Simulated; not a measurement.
**Energy of SnTe in a hypothetical PtS-type structure (space group No. 131) less that of rock-salt SnTe (cubic form, which distorts at low temperature), by level of theory**

No measured value is used here.

| level (code) | value (meV/atom) |
|---|---|
| PBE | 360 |
| PBEsol | 392 |
| PBE-D3(BJ) | (withheld) |

Question: What belongs in the gaps?

Answer: 
- PBE-D3(BJ), value (meV/atom): 418

PBE-D3(BJ): a distance lies near a switch of the dispersion term, which can move the cell. Each level is taken at its own relaxed cell. The program's density-functional and Hartree–Fock values are scalar-relativistic unless marked +SOC, with PAW data made under PBE.
